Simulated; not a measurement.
# Migration barriers: interstitial Ni in silicon, neutral cell

Defect: interstitial Ni in silicon, neutral cell. Computed with PBE, PAW (plane waves to 420 eV).

Settings: 216 host sites, the relaxed PBE lattice, one k-point at (0.250, 0.250, 0.250), smearing 0.01 eV, spin-restricted, no image-charge correction. Energies are static. The charge state is imposed; whether it is stable for some Fermi level was not computed. Sites that were not tried may lie lower.

Barriers: single points on a 2×2×2 k-point mesh shifted by half a step at the bands' geometries.

| Route | Start site over the lowest site run (eV) | Hop (Å) | Forward barrier (eV) | Backward barrier (eV) | Neighbours at the start | Neighbours at the saddle | Saddle order | Forward, on the band's own sampling (eV) |
|---|---|---|---|---|---|---|---|---|
| a direct jump of one Ni atom | 0.00 | 1.26 | 0.08 | 0.08 | 3 Si at 2.31, 3 Si at 2.39 Å | Si at 2.32, Si at 2.43, Si at 2.45, Si at 2.46, Si at 2.60, Si at 2.63, Si at 2.64, Si at 2.82, Si at 2.83, Si at 2.86 Å | inconclusive, on a symmetry element | 0.08 |

The tabulated hop links equivalent off-centre sites around one tetrahedral void. Long-range diffusion also needs a passage through a hexagonal ring into the next void, so this barrier alone is not that of diffusion. Paths come from CI-NEB runs.  A band can be held on a symmetry element, so unchecked saddle points there may be too high. A further band (a direct jump of one Ni atom, 1.99 Å) gave 0.084 eV forward on its own sampling, 0.084 eV above the lowest site run, but a shoulder points to a second hump between its images, so it is not taken as a result.
